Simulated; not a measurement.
Uncharged defects in ZnO (wurtzite)

Each row is a formation energy against the perfect crystal and the reservoirs in brackets; V_X is an empty X site, X_Y an X atom on a Y site, X_i an atom off the sites. Values in eV.

Plane-wave PAW calculations with the program, its default PAW set, cutoff 420 eV, 500 eV for r2SCAN. The structures are at rest with PBE, within the held lattices; other levels are single points on them. Neutral cells; Fermi-Dirac smearing of at most 0.10 eV in the solids, energies taken to zero width. The lattices are those relaxed with PBE, so at other levels the solids can be strained, which adds to the spread. Larger cells are relaxed from a start prepared with the learned potential CHGNet, on a coarser mesh till forces fall under 0.03 eV/Å, which some starts already meet. A dispersion term (D3(BJ), or D4 for r2SCAN) was computed beside these levels and is taken off wherever the name lacks it. The PAW files were made for PBE and serve at the other functionals too. Space groups of crystals are read within 0.01 Å. Nuclei at rest; no vibrational terms. The structures are the rest points that the relaxations reached, not proven lowest. Values are for these cell sizes. Mesh and cell size may move defect energies by 0.1 eV or more. The value holds for the reservoirs listed; other chemical potentials shift it. For some rows a cell is symmetric and got no random move, so less symmetric positions weren't tried.

| system | PBE | r2SCAN |
|---|---|---|
| H_i (72 sites; H_i amid 1 O; H2 (gas)) | 0.85 | ? |
| 2 H_i (96 sites; H_i amid 1 H; H_i amid 1 H; 0.8 Å apart; H2 (gas)) | 1.62 | 1.47 |
| V_O (96 sites; V_O amid 4 Zn; O2 (gas)) | 3.65 | 4.41 |
| V_O (96 sites; V_O amid 4 Zn; Zn (hcp)) | 0.80 | 1.15 |
| 2 H_i + V_Zn (128 sites; V_Zn amid 4 O; H_i amid 1 O; H_i amid 1 O; 1.1 Å apart; H2O (gas)) | 0.29 | 0.24 |

Task: Fill in the missing entries.

Result: 
- H_i (72 sites; H_i amid 1 O; H2 (gas)), r2SCAN: 0.92
